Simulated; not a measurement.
We consider L1₀ (CuAu-type) FePd, described by PBEsol (PAW).

Numerical settings: plane-wave cutoff 520 eV, 20×20×16 k mesh (along the axes of the cell as run), Fermi–Dirac smearing 0.05 eV, spin-polarised with parallel moments, scalar-relativistic PAW data made under PBE.

Shape and atoms are relaxed at each volume.

Pressure at four volumes; x = ln(V/13.192 Å³). One pressure is withheld.

```json
[
 {"V (Å³/atom)": "12.665", "x": "-0.0408", "P (GPa)": "8.91"},
 {"V (Å³/atom)": "13.192", "x": "0.0000", "P (GPa)": "-0.01"},
 {"V (Å³/atom)": "13.456", "x": "0.0198", "P (GPa)": "-3.70"},
 {"V (Å³/atom)": "13.720", "x": "0.0392", "P (GPa)": "?"}
]
```

Q: Pass a parabola P(x) through the three rows shown, estimate the bulk modulus and its pressure derivative near zero pressure, and predict the withheld pressure.

A: Slopes between the rows: (-0.01 − (8.91))/(0.0000 − (-0.0408)) = -218.63 and (-3.70 − (-0.01))/(0.0198 − (0.0000)) = -186.36 GPa. Their difference over the span 0.0606 is c = 32.27/0.0606 = 532.5 GPa, so P(x) = 8.91 + (-218.63)(x − (-0.0408)) + 532.5 (x − (-0.0408))(x − (0.0000)). At the middle row B = −dP/dx = −[-218.63 + 532.5 × 0.0408] = 196.9 GPa, and B′ = dB/dP = 2c/B = 5.4. At x = 0.0392 the parabola gives -6.91 GPa; the run gives -6.96 GPa. The Birch–Murnaghan fit to the energies at all volumes has B0 = 196 GPa and B′ = 5.2.

Note: the bulk modulus comes from volumes at which shape and atoms were relaxed.

The program is a first-principles code.
